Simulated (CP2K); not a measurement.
A self-consistent single point of a (001) slab of SrO (cut from a parent of space group no. 225; 4 atoms in the cell) with CP2K.

Method: PBEsol, GPW, DZVP-MOLOPT-SR-GTH basis, GTH-PBE potentials (GTH_POTENTIALS) run with CP2K.

```
SrO
1.0
    3.63043     0.00000     0.00000
   -3.63043     3.63043     0.00000
    0.00000     0.00000    16.56719
O Sr
2 2
Cartesian
 -1.81521   1.81521   9.56719
  0.00000   0.00000   7.00000
  0.00000   0.00000   9.56719
 -1.81521   1.81521   7.00000
```

Reference input (self-consistent single point, DFT PBEsol, GPW, DZVP-MOLOPT-SR-GTH basis, GTH-PBE potentials (GTH_POTENTIALS)): CUTOFF = 500 Ry; REL_CUTOFF = 60 Ry; SMEAR/METHOD = FERMI_DIRAC; ELECTRONIC_TEMPERATURE = 580.23 K; KPOINTS/SCHEME = MONKHORST-PACK 4 4 1; GAMMA_CENTERED = T; XC_FUNCTIONAL = PBE:PBESOL; O/BASIS_SET = DZVP-MOLOPT-SR-GTH-q6; O/POTENTIAL = GTH-PBE-q6; Sr/BASIS_SET = DZVP-MOLOPT-SR-GTH-q10; Sr/POTENTIAL = GTH-PBE-q10; METHOD = GPW. This run's input differs from it in these lines:

```diff
@@ -16,3 +16,3 @@
     &MGRID
-      CUTOFF 500
+      CUTOFF 350
       REL_CUTOFF 60
```

Log, with long lists cut:

```
 SCF WAVEFUNCTION OPTIMIZATION

  Step     Update method      Time    Convergence         Total energy    Change
     1 NoMix/Diag. 0.30E+00      -     2.17047910       -93.6869988306 -9.37E+01
     2 Broy./Diag. 0.30E+00      -     0.36519603       -90.0079094895  3.68E+00
     3 Broy./Diag. 0.30E+00      -     0.03894434       -93.5137882937 -3.51E+00
     4 Broy./Diag. 0.30E+00      -     0.02564326       -93.3087252304  2.05E-01
     5 Broy./Diag. 0.30E+00      -     0.02606022       -93.2166412548  9.21E-02
     6 Broy./Diag. 0.30E+00      -     0.01416137       -93.4994115073 -2.83E-01
   [... 8 lines left out ...]
    15 Broy./Diag. 0.30E+00      -     0.00004832       -93.5033655286 -8.95E-05
    16 Broy./Diag. 0.30E+00      -     0.00001245       -93.5034576779 -9.21E-05
    17 Broy./Diag. 0.30E+00      -     0.00000778       -93.5034912848 -3.36E-05
    18 Broy./Diag. 0.30E+00      -     0.00000070       -93.5034938904 -2.61E-06
  *** SCF run converged in    18 steps ***

  Overlap energy of the core charge distribution:               0.00000000000000
  Self energy of the core charge distribution:               -200.59191073044698
  Core Hamiltonian energy:                                     49.24268845927706
  Hartree energy:                                              73.49119329448374
  Exchange-correlation energy:                                -15.64546491370764
  Electronic entropic energy:                                  -0.00000000000012
  Fermi energy:                                                 0.03022373144384

  Total energy:                                               -93.50349389039395
  Total energy (extrapolated to T->0):                        -93.50349389039390

                     Mulliken Population Analysis

   [... lines left out ...]

 STRESS| Analytical stress tensor [bar]
 STRESS|                        x                   y                   z
 STRESS|      x       -1.95183966094E+04   3.86892924366E+00   2.47608278731E-09
 STRESS|      y        3.86892924366E+00  -1.95377336608E+04  -6.38126748237E-09
 STRESS|      z        2.47608278731E-09  -6.38126748237E-09  -1.10167599829E+04
 STRESS| 1/3 Trace                                            -1.66909634177E+04
```

The run converged in 18 iterations. Against the reference run the free energy hardly moves (within 1 meV/atom), the largest force goes from 0.612 to 0.589 eV/Å and the gap on the mesh hardly changes (2.587 to 2.586 eV).

The starting cell has typed, rounded lattice constants, without a prior relaxation at this level. The slab is cut from that crystal, and its faces are unrelaxed. Its lattice was rescaled by up to half a per cent. Spin polarisation is off, though cut faces can carry moments; a gap of a slab can lie between surface states. Values carry the incompleteness of an atom-centred basis. The potentials were made for another functional than the one used.
